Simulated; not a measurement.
Starting geometry of a relaxation of a model of amorphous Si24O48Ru, as a machine-learned potential (CHGNet) left it. It is a model cell: composition and starting density were chosen by hand, and all elements were melted together.

```
RuO48Si24
1.0
   10.32040     0.00000     0.00000
    0.00000    10.32040     0.00000
    0.00000     0.00000    10.32040
Si O Ru
24 48 1
Direct
  0.25214   0.61073   0.98014
  0.95856   0.25892   0.54409
  0.67204   0.07303   0.98031
  0.97468   0.83247   0.29108
  0.00337   0.46769   0.98177
  0.33708   0.56624   0.57436
  0.16551   0.99645   0.14843
  0.43240   0.05913   0.16220
  0.93030   0.33010   0.79592
  0.58493   0.81955   0.90997
  0.51007   0.56987   0.81696
  0.81715   0.59822   0.19204
  0.41832   0.81937   0.66713
  0.15762   0.71378   0.72352
  0.91698   0.75710   0.55987
  0.95654   0.17495   0.06569
  0.54025   0.92029   0.39584
  0.81456   0.00469   0.45941
  0.78741   0.50416   0.47743
  0.52262   0.35202   0.51324
  0.11866   0.24007   0.29669
  0.62569   0.28300   0.76902
  0.54298   0.70530   0.18573
  0.38774   0.33535   0.24478
  0.01860   0.25372   0.69276
  0.39345   0.42099   0.57708
  0.81164   0.63910   0.55581
  0.38156   0.55794   0.90354
  0.85715   0.14322   0.51851
  0.66841   0.61232   0.14734
  0.34338   0.65100   0.44668
  0.63683   0.46073   0.49559
  0.17406   0.09519   0.27244
  0.89855   0.51528   0.08381
  0.06334   0.06176   0.04208
  0.52955   0.79828   0.05507
  0.98909   0.25273   0.20030
  0.89882   0.96783   0.32898
  0.96003   0.48353   0.82858
  0.56931   0.42781   0.79968
  0.59113   0.79609   0.31132
  0.59886   0.17437   0.88056
  0.80968   0.12930   0.03725
  0.17065   0.70398   0.87959
  0.07868   0.25308   0.44685
  0.26102   0.82295   0.66741
  0.01017   0.74773   0.68576
  0.43635   0.00365   0.31145
  0.97945   0.29633   0.95500
  0.69783   0.93188   0.90925
  0.83711   0.89301   0.56921
  0.10217   0.86391   0.20504
  0.20184   0.57545   0.65489
  0.40181   0.21239   0.14855
  0.43211   0.46460   0.17020
  0.48139   0.87656   0.53788
  0.23059   0.34841   0.27602
  0.15412   0.48632   0.01135
  0.88465   0.39732   0.53911
  0.57722   0.04622   0.10131
  0.82731   0.51714   0.32620
  0.00685   0.75802   0.42789
  0.62303   0.67287   0.85585
  0.47519   0.29685   0.37418
  0.88146   0.74134   0.20306
  0.28534   0.68769   0.10887
  0.31123   0.98405   0.08852
  0.57312   0.24623   0.62333
  0.66229   0.01555   0.42458
  0.47608   0.87116   0.80299
  0.45144   0.64768   0.67451
  0.78250   0.29601   0.77178
  0.36462   0.61691   0.26686
```

These are PBE, scalar-relativistic without spin-orbit coupling (plane waves to 420 eV, PAW) values and carry that method's errors. Sampling: the zone centre alone; Fermi-Dirac width 0.01 eV; collinear spin, started from moments on atoms; no Hubbard U, moments started parallel, and no other order was tried (the moments died out). The cell is held.

Bonds are counted up to Si-Si 2.60 Å, Si-O 1.96 Å, Si-Ru 2.83 Å, O-O 1.58 Å, O-Ru 2.33 Å, Ru-Ru 3.21 Å. Two cations that share two anions don't count as bonded, nor two that share one unless they lie closer than Si-Si 2.38 Å, Si-Ru 2.75 Å, Ru-Ru 3.12 Å.

**Question.** What does the relaxation do?

**Answer.** The energy falls by 12 meV/atom in 14 steps, and the largest force component goes from 2.21 to 0.019 eV/Å. The run converged. Stress components of up to 1.4 GPa stay. Mean coordination at one set of cut-offs (metal atoms count anions alone where O, N, F or Cl are present): Si 4.00 to 4.04, O 2.04 to 2.04, Ru 3.00 to 3.00.

**Question.** Which 12 atoms move most, and how (Å, apart from the cell's own change and a common shift)?

**Answer.** 
```csv
atom,dx,dy,dz
O55,-0.21,0.01,-0.48
Si24,-0.03,0.25,-0.10
O66,-0.18,-0.14,0.07
O58,0.01,-0.18,-0.14
O64,0.06,0.17,-0.11
Si23,0.00,-0.07,0.17
O44,-0.08,-0.12,0.07
O28,-0.02,0.07,-0.13
Si1,0.02,-0.14,0.04
O41,0.12,0.05,0.07
O46,0.05,-0.02,0.13
Ru73,-0.02,-0.14,-0.02
```
